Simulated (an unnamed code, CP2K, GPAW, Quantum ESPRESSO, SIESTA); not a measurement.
CaC2 (P-1, 6 atoms in the cell) computed with different codes at matched settings

Self-consistent single point.

```
CaC2
1.0
    3.87625     0.00000     0.00000
    1.84964     3.53935     0.00000
    0.41179     1.00694     7.21993
Ca C
2 4
Direct
  0.22555   0.98060   0.75247
  0.77445   0.01940   0.24753
  0.13145   0.40051   0.06016
  0.86855   0.59949   0.93984
  0.44816   0.63441   0.43396
  0.55184   0.36559   0.56604
```

Shared settings, as the unnamed code writes them: kpoints.mp_grid.grid = 7 6 3; scf.occupations.method = fixed. Potentials and cutoffs stand in the table.

| code | model | pressure (GPa) | largest force (eV/Å) | gap on the mesh (eV) | cutoff |
|---|---|---|---|---|---|
| GPAW | PBEsol, GPAW PAW datasets PBEsol (made by gpaw-setup) | – | 0.160 | 2.466 | 900 eV |
| SIESTA | GGA PBEsol, numerical atomic orbitals DZP, PseudoDojo PBEsol standard norm-conserving potentials (rewritten from UPF to PSML) | 4.34 | 2.030 | 3.461 | grid 300 Ry |
| CP2K | PBEsol, GPW, DZVP-MOLOPT-SR-GTH basis, GTH-PBE potentials (GTH_POTENTIALS) | -2.26 | 0.650 | 2.370 | grid 500 Ry |
| unnamed code | PBEsol, PAW files made with PBE | -2.68 | 0.122 | 2.457 | default |
| Quantum ESPRESSO | PBEsol, SSSP 1.1.2 efficiency (PBE) pseudopotentials | -2.54 | 0.212 | 2.457 | 45 Ry |

Size of the force on each atom (eV/Å): Sizes of forces hide their directions.

```json
[
 {"code": "GPAW", "Ca1": "0.053", "Ca2": "0.053", "C3": "0.160", "C4": "0.160", "C5": "0.155", "C6": "0.155"},
 {"code": "SIESTA", "Ca1": "0.144", "Ca2": "0.144", "C3": "1.968", "C4": "1.968", "C5": "2.030", "C6": "2.030"},
 {"code": "CP2K", "Ca1": "0.102", "Ca2": "0.102", "C3": "0.596", "C4": "0.596", "C5": "0.650", "C6": "0.650"},
 {"code": "Quantum ESPRESSO", "Ca1": "0.061", "Ca2": "0.061", "C3": "0.212", "C4": "0.212", "C5": "0.205", "C6": "0.205"}
]
```

A dash marks a value that a program does not give, or that is left out as unsure.

Gaps are read on the mesh.

SIESTA and CP2K use small atom-centred bases, whose incompleteness enters pressures, forces and empty levels differently from a plane-wave cutoff. The unnamed code's pressure includes its correction for the finite basis, whereas Quantum ESPRESSO's is given at a fixed set of plane waves. The pressure of GPAW is left out: its cutoff lies under the one at which its stress was checked. SIESTA lies far from the plane-wave programs in pressure, gap and forces, and CP2K in the forces.

The starting cell comes from a database of computed structures (which also holds hypothetical and non-ambient phases and stackings), without a prior relaxation at this level. Its lattice was rescaled by a random factor within 2.5 % of one.

Keys are those of the unnamed code.
